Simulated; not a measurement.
Consider a (0001) superlattice of 6 layers of ZnSe and 6 of CdSe (both in the wurtzite type), in-plane lattice that of CdSe strained by -2 %; the cell holds Zn6Se12Cd6 (ZnSe held in this type, which need not be the stable form). Offsets are the edge of CdSe less that of ZnSe.

Methods: PBE (plane waves to 420 eV, PAW); HSE06 (plane waves to 420 eV, PAW). Geometries and values that name no level are of the first. Spin–orbit coupling is left out; PBE gaps are too small against experiment. Its k-point mesh 9×9×1, Fermi–Dirac width 0.01 eV. HSE06 ran on meshes of its own (6×6×3); its edges and gaps are taken over the mesh and over extra points off it, mostly where PBE has its edges.

**Question.** Predict its period, gap and band alignment.

**Answer.** The period is 41.13 Å and the in-plane lattice vector comes out as 4.295 Å. The strain of bulk ZnSe held on this lattice, in plane and along the normal is +6.12 %, then -3.18 % and the strain of bulk CdSe held on this lattice, in plane and along the normal comes out as -2.00 %, then +1.68 %. The PBE gap of the superlattice over the mesh and listed points off it comes out as 0.59 eV. The slope of the mean potential energy in ZnSe is -0.5 MV/cm × e, the slope of the mean potential energy in CdSe comes out as +0.6 MV/cm × e and the valence offset, CdSe less ZnSe (PBE) is +0.11 eV. The valence offset, CdSe less ZnSe (HSE06 edges on the PBE line-up) is +0.12 eV.
